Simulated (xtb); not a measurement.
xtb 6.7.1, GFN1-xTB: W(CO)4(C2H4)2 (C=C.C=C.[O+]#[C-]->[W](<-[C-]#[O+])(<-[C-]#[O+])<-[C-]#[O+]), 21 atoms. The geometry is a generated start, not checked to be a minimum at this level.

| Item | Value |
|---|---|
| run flags | --grad |
| method | GFN1-xTB |
| --acc | 1 (default) |
| --etemp (K) | 300 (default) |
| basis functions | 74 |
| valence electrons | 70 |

```xyz
21

W     -0.4296     0.3857    -0.2193
O     -2.5925     0.3680    -2.4645
C     -1.7878     0.3410    -1.6513
O     -1.4464     3.2638     0.4148
C     -1.0491     2.2103     0.2093
O      1.6546     1.5747    -2.2309
C      0.8806     1.1519    -1.5088
O     -2.5244    -0.7937     1.7871
C     -1.7748    -0.3492     1.0522
C      1.5887     0.7070     1.0285
C      0.6423     0.2822     1.9229
H      2.3588     0.0210     0.6906
H      1.8543     1.7577     0.9839
H      0.1578     0.9983     2.5781
H      0.6655    -0.7371     2.2936
C      0.6825    -1.4712    -1.2488
C     -0.1626    -1.9911    -0.3045
H      0.4017    -1.4926    -2.2963
H      1.7502    -1.4354    -1.0598
H      0.2379    -2.3640     0.6327
H     -1.1075    -2.4276    -0.6095
```

Charge 0 and multiplicity 1 are set for this test and not shown to be the ground state.

One run each on 1 thread. Values of broydamp tried: 0.02, 0.05, 0.1, 0.2, 0.4 (default), 0.6, 0.8, 1.

### Question
How does the count of SCC iterations change with broydamp, and where is it least?

### Answer
Fewest SCC iterations: 0.4 (default) with 11. The count rises to 25 at 0.02. All converge to one solution.

```csv
broydamp,SCC iterations,end
0.02,25,same solution
0.05,22,same solution
0.1,18,same solution
0.2,15,same solution
0.4 (default),11,same solution
0.6,13,same solution
0.8,13,same solution
1,15,same solution
```
